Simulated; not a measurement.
## fcc Cu: the defect Ti on the Cu site

All values below come from PBE, PAW (plane waves to 420 eV). Details: 32-site cell; 6×6×6 shifted k-points; start: the Cu site; no Hubbard U; not converged in cell size; the relaxation kept the symmetry of the starting site.

Neighbours after relaxation, in Å: of the Ti atom: Cu 2.59, Cu 2.59, Cu 2.59, Cu 2.59, Cu 2.59, Cu 2.59, Cu 2.59, Cu 2.59 (the shell may go on).

Formation energies E_f are those of the neutral cell. Chemical conditions: host crystal and elements as references (Δμ(Cu) = 0.00 eV, Δμ(Ti) = 0.00 eV; Ti taken from its element, since no compound that bounds it was computed at this level; only phases computed here count, gases as isolated molecules at 0 K). Reference phases: Cu: fcc Cu, Ti: hcp Ti.

```tsv
charge	moment (μB)	point group	largest move off a lattice site (Å)	E_f, host crystal and elements as references (eV)
0	not spin-polarised	Oh	0.03	0.11
```

Point groups are those of the whole cell at tolerances of 0.03 and 0.1 Å ("near" where only the looser one holds); none is given for unsettled states.

All states together cost very roughly 6 core-minutes.
